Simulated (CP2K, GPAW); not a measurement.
A CP2K input for a self-consistent single point of a sheet of SnS2 (3 atoms in the cell) (DFT PBE, GPW, DZVP-MOLOPT-PBE-GTH basis, GTH-PBE potentials (POTENTIAL_UZH)):

```
&GLOBAL
  PROJECT scf
  RUN_TYPE ENERGY_FORCE
  PRINT_LEVEL LOW
&END GLOBAL
&FORCE_EVAL
  METHOD Quickstep
  STRESS_TENSOR ANALYTICAL
  &DFT
    BASIS_SET_FILE_NAME BASIS_MOLOPT_UZH
    POTENTIAL_FILE_NAME POTENTIAL_UZH
    &QS
      METHOD GPW
      EPS_DEFAULT 1E-10
    &END QS
    &MGRID
      CUTOFF 500
      REL_CUTOFF 50
      NGRIDS 5
    &END MGRID
    &SCF
      SCF_GUESS ATOMIC
      EPS_SCF 1E-7
      MAX_SCF 100
      ADDED_MOS 5
      &DIAGONALIZATION
        ALGORITHM STANDARD
      &END DIAGONALIZATION
      &MIXING
        METHOD BROYDEN_MIXING
        ALPHA 0.3
        NBUFFER 12
        BETA 1.5
      &END MIXING
      &SMEAR ON
        METHOD FERMI_DIRAC
        ELECTRONIC_TEMPERATURE [K] 1578.21
      &END SMEAR
    &END SCF
    &KPOINTS
      SCHEME MONKHORST-PACK 9 9 1
    &END KPOINTS
    &XC
      &XC_FUNCTIONAL PBE
      &END XC_FUNCTIONAL
    &END XC
    &PRINT
      &MO
        EIGENVALUES T
        OCCUPATION_NUMBERS T
        NDIGITS 8
        FILENAME mo
        &EACH
          QS_SCF 0
        &END EACH
        ADD_LAST NUMERIC
      &END MO
      &MULLIKEN OFF
      &END MULLIKEN
    &END PRINT
  &END DFT
  &SUBSYS
    &CELL
      A 3.61142300 0.00000000 0.00000000
      B -1.80571200 3.12758400 0.00000000
      C 0.00000000 0.00000000 16.93629900
      PERIODIC XYZ
    &END CELL
    &COORD
      SCALED
      Sn       0.00797800     0.01306900     0.50103400
      S        0.33629500     0.66483600     0.58658100
      S        0.65572700     0.32209500     0.41238500
    &END COORD
    &KIND Sn
      BASIS_SET DZVP-MOLOPT-PBE-GTH-q14
      POTENTIAL GTH-PBE-q14
    &END KIND
    &KIND S
      BASIS_SET DZVP-MOLOPT-PBE-GTH-q6
      POTENTIAL GTH-PBE-q6
    &END KIND
  &END SUBSYS
  &PRINT
    &FORCES ON
    &END FORCES
    &STRESS_TENSOR ON
    &END STRESS_TENSOR
  &END PRINT
&END FORCE_EVAL
```

Task: Write the same calculation as an input for GPAW.

Result: One input that does it (others would too):

```python
from ase import Atoms
from ase.units import GPa
from gpaw import GPAW, PW, FermiDirac

atoms = Atoms(['Sn', 'S', 'S'],
              cell=[[3.611423, 0.000000, 0.000000],
                    [-1.805712, 3.127584, 0.000000],
                    [0.000000, 0.000000, 16.936299]],
              positions=[[0.005213, 0.040874, 8.485662],
                         [0.014001, 2.079330, 9.934511],
                         [1.786497, 1.007379, 6.984276]],
              pbc=True)

calc = GPAW(mode=PW(600),
            xc='PBE',
            kpts=(9, 9, 1),
            occupations=FermiDirac(0.136),
            nbands=-7,
            convergence={'density': 1e-05},
            symmetry={'symmorphic': False, 'tolerance': 0.0005},
            maxiter=120)

atoms.calc = calc

energy = atoms.get_potential_energy()
print('Energy (eV):', round(energy, 6))
forces = atoms.get_forces()
print('Forces (eV/Ang):')
print(forces.round(5))
stress = atoms.get_stress()
print('Stress (GPa, Voigt):', (stress / GPa).round(4))
```

Basis, cutoffs, solver keys and any potentials are the target program's own. This input uses DFT PBE, plane waves, GPAW PAW datasets PBE (gpaw-data 1.0.1).

The starting cell was generated: these elements placed on a structure prototype, without a prior relaxation; it need not be a known phase or ordering of this composition. Its atoms were displaced at random.
